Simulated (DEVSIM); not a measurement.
Device: In0.49Ga0.51P p-i-n diode, at 400 K.

| layer (left to right) | material | thickness (μm) | Nd (cm⁻³) | Na (cm⁻³) | τn (s) | τp (s) |
|---|---|---|---|---|---|---|
| 1 | In0.49Ga0.51P | 0.320 | - | 1.1e18 | 5.5e-9 | 5.5e-9 |
| 2 | In0.49Ga0.51P | 0.440 | 6.7e12 | - | 5.5e-9 | 5.5e-9 |
| 3 | In0.49Ga0.51P | 3.90 | 5e17 | - | 5.5e-9 | 5.5e-9 |

Left contact: ohmic. Right contact: ohmic. Voltage is applied to the left contact. Recombination: SRH at mid-gap, radiative, Auger. Mobility is μmin + (μ − μmin)/(1 + (N/Nref)^α).

Constants are typed, rounded textbook-type inputs, not results; the design itself was drawn at random and stands for no fabricated device. Values at 300 K; Nc and Nv go as T^1.5, mobilities as T to minus their exponent, the gap by Varshni's rule with the affinity fixed.

```csv
parameter,In0.49Ga0.51P
gap (eV),1.89
affinity (eV),4
permittivity,11.8
Nc (cm⁻³),9e17
Nv (cm⁻³),1.3e19
μn (cm²/Vs),1500
μp (cm²/Vs),80
"μn,min",400
"μp,min",15
"Nref,n",2e16
"Nref,p",1.5e17
αn,0.7
αp,0.8
T exponent of μn,1.66
T exponent of μp,2
B (cm³/s),1e-10
Cn (cm⁶/s),3e-30
Cp (cm⁶/s),3e-30
Varshni α (eV/K),0.0005
Varshni β (K),250
```

Simulated with DEVSIM: 1D drift-diffusion, Boltzmann statistics, complete ionisation; no tunnelling, impact ionisation, image-force lowering or self-heating.

Question: Tabulate band edges, carrier densities and field at -10.0 V on the left contact.

Answer: Energies count from the Fermi level of the right contact; mesh points crowd at the junctions.

```json
[
 {"x (μm)": "0.000", "Ec (eV)": "11.749", "Ev (eV)": "9.900", "n (cm⁻³)": "< 1e2", "p (cm⁻³)": "1.1e18", "field (V/cm)": "≈ 0"},
 {"x (μm)": "0.02832", "Ec (eV)": "11.749", "Ev (eV)": "9.900", "n (cm⁻³)": "< 1e2", "p (cm⁻³)": "1.1e18", "field (V/cm)": "≈ 0"},
 {"x (μm)": "0.08101", "Ec (eV)": "11.749", "Ev (eV)": "9.900", "n (cm⁻³)": "< 1e2", "p (cm⁻³)": "1.1e18", "field (V/cm)": "≈ 0"},
 {"x (μm)": "0.1843", "Ec (eV)": "11.749", "Ev (eV)": "9.900", "n (cm⁻³)": "< 1e2", "p (cm⁻³)": "1.1e18", "field (V/cm)": "≈ 0"},
 {"x (μm)": "0.2816", "Ec (eV)": "11.749", "Ev (eV)": "9.900", "n (cm⁻³)": "< 1e2", "p (cm⁻³)": "1.1e18", "field (V/cm)": "-320"},
 {"x (μm)": "0.3150", "Ec (eV)": "11.627", "Ev (eV)": "9.778", "n (cm⁻³)": "< 1e2", "p (cm⁻³)": "3.2e16", "field (V/cm)": "-170000"},
 {"x (μm)": "0.3379", "Ec (eV)": "11.068", "Ev (eV)": "9.220", "n (cm⁻³)": "< 1e2", "p (cm⁻³)": "3.0e9", "field (V/cm)": "-250000"},
 {"x (μm)": "0.4127", "Ec (eV)": "9.190", "Ev (eV)": "7.341", "n (cm⁻³)": "< 1e2", "p (cm⁻³)": "3200", "field (V/cm)": "-250000"},
 {"x (μm)": "0.5315", "Ec (eV)": "6.207", "Ev (eV)": "4.358", "n (cm⁻³)": "< 1e2", "p (cm⁻³)": "2100", "field (V/cm)": "-250000"},
 {"x (μm)": "0.6630", "Ec (eV)": "2.904", "Ev (eV)": "1.055", "n (cm⁻³)": "150", "p (cm⁻³)": "800", "field (V/cm)": "-250000"},
 {"x (μm)": "0.7270", "Ec (eV)": "1.297", "Ev (eV)": "-0.552", "n (cm⁻³)": "240", "p (cm⁻³)": "180", "field (V/cm)": "-250000"},
 {"x (μm)": "0.7642", "Ec (eV)": "0.370", "Ev (eV)": "-1.478", "n (cm⁻³)": "3.0e13", "p (cm⁻³)": "< 1e2", "field (V/cm)": "-210000"},
 {"x (μm)": "0.7971", "Ec (eV)": "0.046", "Ev (eV)": "-1.803", "n (cm⁻³)": "3.7e17", "p (cm⁻³)": "< 1e2", "field (V/cm)": "-15000"},
 {"x (μm)": "0.8733", "Ec (eV)": "0.035", "Ev (eV)": "-1.814", "n (cm⁻³)": "5.0e17", "p (cm⁻³)": "< 1e2", "field (V/cm)": "≈ 0"},
 {"x (μm)": "1.128", "Ec (eV)": "0.035", "Ev (eV)": "-1.814", "n (cm⁻³)": "5.0e17", "p (cm⁻³)": "< 1e2", "field (V/cm)": "≈ 0"},
 {"x (μm)": "1.614", "Ec (eV)": "0.035", "Ev (eV)": "-1.814", "n (cm⁻³)": "5.0e17", "p (cm⁻³)": "< 1e2", "field (V/cm)": "≈ 0"},
 {"x (μm)": "2.703", "Ec (eV)": "0.035", "Ev (eV)": "-1.814", "n (cm⁻³)": "5.0e17", "p (cm⁻³)": "< 1e2", "field (V/cm)": "≈ 0"},
 {"x (μm)": "3.729", "Ec (eV)": "0.035", "Ev (eV)": "-1.814", "n (cm⁻³)": "5.0e17", "p (cm⁻³)": "< 1e2", "field (V/cm)": "≈ 0"},
 {"x (μm)": "4.349", "Ec (eV)": "0.035", "Ev (eV)": "-1.814", "n (cm⁻³)": "5.0e17", "p (cm⁻³)": "< 1e2", "field (V/cm)": "≈ 0"},
 {"x (μm)": "4.535", "Ec (eV)": "0.035", "Ev (eV)": "-1.814", "n (cm⁻³)": "5.0e17", "p (cm⁻³)": "< 1e2", "field (V/cm)": "≈ 0"},
 {"x (μm)": "4.617", "Ec (eV)": "0.035", "Ev (eV)": "-1.814", "n (cm⁻³)": "5.0e17", "p (cm⁻³)": "< 1e2", "field (V/cm)": "≈ 0"},
 {"x (μm)": "4.660", "Ec (eV)": "0.035", "Ev (eV)": "-1.814", "n (cm⁻³)": "5.0e17", "p (cm⁻³)": "< 1e2", "field (V/cm)": "≈ 0"}
]
```
